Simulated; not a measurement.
# MgSe under a change: x(Pt) = 0.5, 8 atoms, P4/nmm

Base system: MgSe in the rock salt structure (space group Fm-3m, No. 225; a = 5.472 Å).

The other end (x = 1) is MgPt in the rock salt structure (space group Fm-3m, No. 225; a hypothetical phase, not in the database extracts checked): 18.25 Å³/atom, gap zero; this end may not be an ambient phase.

Now apply this change: a fraction x = 0.5 of the Se sites is given to Pt, ordered in a cell of 8 atoms (starting symmetry P4/nmm) and fully relaxed.

The values are results of r2SCAN/PAW, without spin-orbit coupling, not measurements. k-mesh 13×13×4 (Γ-centred); smearing 0.05 eV (Fermi–Dirac), for the changed cell.

```tsv
quantity	base	changed	shift
volume per atom	20.48 Å³	19.14 Å³	-1.34 Å³
density	4.19 g/cm³	7.00 g/cm³	+2.81 g/cm³
shortest interatomic distance	5.171 bohr	4.907 bohr	-0.264 bohr
band gap	2.48 eV	zero	–
mixing energy (to 0.01 eV only: unlike meshes or grids) (against an end that may be hypothetical)	–	0.00 eV/atom	–
deviation of the volume from the linear (Vegard-type) interpolation	–	-1.1 %	–
```

Cost of the whole job for the changed cell (relaxation, final SCF and bands): very roughly 12 core-minutes.

These are small ordered cells, not random alloys; other orderings at the same x differ. Spin-orbit coupling, missing from the scalar runs, can matter with Pt. Whether these cells are dynamically stable was not tested. All final runs are without spin polarisation. A zero or small gap of Mg2PtSe can be the functional's error rather than a property of the material.
